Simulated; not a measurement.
## A computed series for MoN: pressure series

The reference is MoN in the rock salt structure (space group Fm-3m, No. 225; a = 4.3357 Å; a model cell, its experimental status unchecked).

Cell and atoms are relaxed at each pressure.

Method: PBE (PAW; 420 eV plane waves; scalar-relativistic without spin-orbit coupling).

| pressure (GPa) | volume per atom (Å³/atom) |
|---|---|
| -1 | 10.219 |
| 0 | 10.188 |
| 0.3 | ? |
| 0.7 | 10.167 |
| 1.5 | 10.142 |
| 3 | 10.097 |
| 5 | 10.039 |
| 7.5 | 9.968 |
| 10 | 9.900 |

### Question
Fit the third-order Birch–Murnaghan form P(V) = (3B₀/2)[(V₀/V)^(7/3) − (V₀/V)^(5/3)]·[1 + (3/4)(B₀′ − 4)((V₀/V)^(2/3) − 1)] (squares taken in P) to the rows shown and predict the withheld row.

### Answer
Least squares on the printed values gives V₀ = 10.188 Å³/atom, B₀ = 329 GPa, B₀′ = 4.0; this predicts 10.179 Å³/atom, and the run gives 10.179 Å³/atom, in agreement.

Load acts through the strain it causes; cell and atoms are relaxed under it. Stability against distortions was not tested. Competing high-pressure phases were not computed. The final runs are not spin-polarised. An odd electron count without spin: MoN.
